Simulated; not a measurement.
A bare Co wire along [11-20], 9 atoms a period, relaxed period 2.427 Å, atoms relaxed at each strain.

```json
[
 {"strain": "-0.015", "energy (meV a period)": "+19.8", "axial force (nN)": "-1.84"},
 {"strain": "+0.015", "energy (meV a period)": "+15.6", "axial force (nN)": "+1.35"}
]
```

Method: PBE (plane waves to 420 eV, PAW). Mesh 1×1×26. Collinear spin, started with parallel moments, and moments remain. Isolated but for its images some 11 Å away. An idealised model, cut from the bulk lattice. Only distortions within the start's symmetry and period were free. No Hubbard term is applied. Fermi–Dirac width 0.05 eV. Buckling under compression is shut out by symmetry and the short period. Energies are free energies at a Fermi–Dirac width of 0.05 eV, from the unstrained cell.

Largest distance between nuclei across the axis 5.7 Å.

Problem. Work out the axial stiffness dF/dε in two ways, and what it means for a modulus.

Solution. From the forces: (+1.35 − (-1.84))/0.030 = 106 nN. From the energies: (E₊ + E₋)/(ε² c) = 0.0354 eV/(0.015² × 2.427 Å) = 64.8 eV/Å = 104 nN. The two agree to within 3 %. A modulus needs an area, which is a convention at this size: a disc as wide as the nuclei (5.7 Å) gives 415 GPa, one 2.5 Å wider 201 GPa.
